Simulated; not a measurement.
For Ti2AlN (P6_3/mmc), PBEsol, DFPT electron-phonon coupling, linearised Boltzmann equation gives a transport coupling λ_tr = 0.279 and a Drude plasma energy ħω_p = 3.44 eV along z (a = (2.96, 0.00, 0.00) Å; b = (-1.48, 2.57, 0.00) Å; c = (0.00, 0.00, 13.53) Å).

### Question
Estimate the resistivity at 300 K from the high-temperature formula ρ = 2π λ_tr k_B T / (ħ ε₀ ω_p²), and say how the full Boltzmann solution compares.

### Answer
The scattering rate is 1/τ = 2π λ_tr k_B T/ħ = 6.89e13 s⁻¹ and ω_p = 5.23e15 s⁻¹, so ρ ≈ 28.5 μΩ·cm. The Boltzmann solution gives 22.3 μΩ·cm, 0.78 times the estimate; it lies lower because k_BT is not large against the phonon energies and the solution lets the distribution adjust.

A metal at this level (no band gap). Only scattering by harmonic phonons is included (no impurities, grain boundaries, electron-electron scattering or thermal expansion). Spin-orbit coupling is left out. Halving the electron mesh (32x32x8) moves the resistivity by up to 4 % at 300 K, the coupling by up to 1 %. Smearing 0.20 eV; phonons on a 5x5x1 q mesh, which this run doesn't test.

Computed structure with no diffraction record at hand here (it may be known, metastable or hypothetical): Ti2AlN (P6_3/mmc).
